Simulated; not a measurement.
Partial pair distribution functions of a relaxed model of amorphous carbon (C138), broadened by 0.06 Å; density 2.24 g/cm³. Level of theory: PBE, scalar-relativistic without spin-orbit coupling (plane waves to 420 eV, PAW). In the spin-polarised cell the level spacing at the Fermi energy can part levels of unlike spin.

Preparation: random packing, an ab initio melt and quench, and a relaxation. The hot cell started wider than the set density and was brought back towards it in steps. It is a model cell: composition and starting density were chosen by hand, and all elements were melted together. No dispersion term was used. Its density started from a set value of 2.24 and ended at 2.24 g/cm³. The quench (nominally 770 K/ps over its main leg) was far faster than any real one, so the model tends to hold more defects than a real film. Values belong to this one cell and scatter from quench to quench. The volume was held where the preparation left it and the shape relaxed, at a PBE pressure of -4.7 GPa (tension). Stress components on the final sampling reach 4.8 GPa. On a 2×2×2 Γ-centred mesh force components of up to 0.16 eV/Å stay, since the relaxation ran on one k-point at (1/4, 1/4, 1/4).

```csv
r (Å),g C-C
1.10,0.01
1.20,0.10
1.30,1.09
1.40,3.57
1.50,3.71
1.60,1.60
1.70,0.23
1.80,0.01
1.90,0.00
2.00,0.03
2.10,0.06
2.20,0.21
2.30,0.82
2.40,1.67
2.50,2.06
2.60,1.63
2.70,1.03
2.80,0.75
2.90,0.74
3.00,0.76
3.10,0.73
3.20,0.72
3.30,0.84
3.40,0.86
3.50,0.90
3.60,1.02
3.70,1.24
3.80,1.38
3.90,1.21
4.00,0.96
4.10,0.88
4.20,0.91
4.30,1.03
4.40,0.97
4.50,0.91
4.60,0.95
4.70,1.06
4.80,1.22
4.90,1.15
5.00,1.10
5.10,1.03
5.20,0.94
```

Within 1.80 Å each C has 3.12 C neighbours on average.
